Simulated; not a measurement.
The reference is BaO in the rock salt structure (space group Fm-3m, No. 225).

```xyz
2
Lattice="0.0000 2.7867 2.7867 2.7867 0.0000 2.7867 2.7867 2.7867 0.0000" Properties=species:S:1:pos:R:3 pbc="T T T"
O      0.0000     0.0000     0.0000
Ba     2.7867     2.7867     2.7867
```

Cartesian axes are those of the cell as printed.

All numbers come from PBE/PAW, spin-orbit coupling left out.

For the base:

- Valley order: X along ⟨100⟩ 2.10 eV; Γ 3.52 eV

It is then changed as follows: the cell is stretched by 1.78 % along x with no lateral relaxation, atoms relaxed at fixed cell.

What happens to the energy relative to the base, stress and valley order?

The energy increases by 2.2 meV/atom; the stress (xx, yy, zz, yz, xz, xy; compression positive) is (-1.82, -0.77, -0.77, 0.00, 0.00, 0.00) GPa; the valley order (the lowest conduction-band minima on the path, energy above the VBM, named in the base's zone) becomes X along [010] 2.10 eV; X along [100] 2.16 eV; Γ 3.40 eV (base: X along ⟨100⟩ 2.10 eV; Γ 3.52 eV).

The levels and masses belong to the bands next to the band gap. The cells carry an imposed strain or load. Stability against distortions was not tested.
